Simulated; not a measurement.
The reference is Mg$_{3}$Sb$_{2}$ (space group P-3m1, No. 164; a = 4.5959 Å, c = 7.2716 Å).

The other end (x = 1) is Na3Sb2 (space group P-3m1, No. 164; a hypothetical phase, not in the database extracts checked): 33.22 Å³/atom, gap zero; this end may not be an ambient phase.

All numbers come from DFT with PBE, PAW potentials and a 420 eV plane-wave cutoff, no spin-orbit coupling.

For the base:

| Property | Result |
|---|---|
| Volume per atom | 26.60 Å³ |

It is then changed as follows: a fraction x = 0.5 of the Mg sites is given to Na, ordered in a cell of 10 atoms (starting symmetry P3m1) and fully relaxed.

Starting cell:

```
CELL_PARAMETERS angstrom
     -2.38955    -4.13882     0.00000
     -2.38955     4.13882     0.00000
      0.00000     0.00000   -15.12281
ATOMIC_POSITIONS crystal
  Sb 0.66667 0.33333 0.88710
  Sb 0.66667 0.33333 0.38710
  Sb 0.33333 0.66667 0.61290
  Sb 0.33333 0.66667 0.11290
  Mg 0.00000 0.00000 0.00000
  Na 0.00000 0.00000 0.50000
  Mg 0.66667 0.33333 0.68382
  Mg 0.66667 0.33333 0.18382
  Na 0.33333 0.66667 0.81618
  Na 0.33333 0.66667 0.31618
```

Task: How does this affect the volume per atom?

Result: The volume per atom increases by 1.85 Å³, from 26.60 Å³ to 28.45 Å³.

Task: What does the calculation give for the mixing energy after the change?

Result: The mixing energy comes out as +0.07 eV/atom (to 0.01 eV only: unlike meshes or grids) (against an end that may be hypothetical).

These are small ordered cells, not random alloys; other orderings at the same x differ. Spin-orbit coupling, missing from the scalar runs, can matter with Sb. Whether these cells are dynamically stable was not tested. The final runs are not spin-polarised. An odd electron count without spin: Na3Mg3Sb4 and Na3Sb2. Na3Sb2 changed shape or symmetry markedly on relaxing and may have left the parent's structure type. The x = 0.5 cell kept its P3m1 symmetry on relaxing but changed shape markedly: c shrank from 15.12 to 13.37 Å while a grew from 4.78 to 4.96 Å. A zero or small gap of Mg3Sb2 can be the functional's error rather than a property of the material.
